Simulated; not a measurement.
```
CELL_PARAMETERS angstrom
      3.88726     0.00000     0.00000
     -1.94363     3.36647     0.00000
      0.00000     0.00000    38.25843
ATOMIC_POSITIONS crystal
  Ga 0.00000 0.00000 0.00011
  P  0.00000 0.00000 0.06268
  Ga 0.66667 0.33333 0.08354
  P  0.66667 0.33333 0.14581
  Ga 0.33333 0.66667 0.16663
  P  0.33333 0.66667 0.22891
  Ga 0.00000 0.00000 0.24987
  P  0.00000 0.00000 0.31245
  Ga 0.33333 0.66667 0.33344
  P  0.33333 0.66667 0.39601
  Ga 0.00000 0.00000 0.41688
  P  0.00000 0.00000 0.47915
  Ga 0.66667 0.33333 0.49997
  P  0.66667 0.33333 0.56224
  Ga 0.33333 0.66667 0.58320
  P  0.33333 0.66667 0.64578
  Ga 0.66667 0.33333 0.66677
  P  0.66667 0.33333 0.72934
  Ga 0.33333 0.66667 0.75021
  P  0.33333 0.66667 0.81248
  Ga 0.00000 0.00000 0.83330
  P  0.00000 0.00000 0.89558
  Ga 0.66667 0.33333 0.91653
  P  0.66667 0.33333 0.97912
```

Calculation: PBE (plane waves to 420 eV, PAW). Scalar-relativistic, without spin–orbit coupling; PBE gaps are too small against experiment. Its k-point mesh 9×9×1, Fermi–Dirac width 0.01 eV.

Question: Which polytype is this, and how does it compare with the cubic form?

Answer: GaP 12R (hcch), stacking ACBABACBCBAC, hexagonality 50 %, space group R3m (a stacking that need not occur in nature); +4.4 meV/atom against 3C, layer spacing over a = 0.8202 (ideal 0.8165), PBE gap 1.41 eV.
